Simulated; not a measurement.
# The (11-20) surface of corundum in its 1x1 cell (cut with top plane 3 O, bottom plane 3 O)

The numbers are results of PBE (plane waves to 420 eV, PAW), not measurements.

Model: 30-atom slab, Al12O18, 6.7 Å thick at the start (thin: gaps and levels are the slab's own), 4x3x1 mesh, Fermi-Dirac 0.025 eV, dipole correction, all atoms relaxed; start symmetry kept, larger cells not searched; no spin, no spin-orbit, no U.

- gap of the slab on its k-mesh = 3.20 eV
- highest filled level below the top vacuum level = 6.91 eV
- energy released by relaxation = 3.37 eV
- cost = very roughly 7 core-minutes
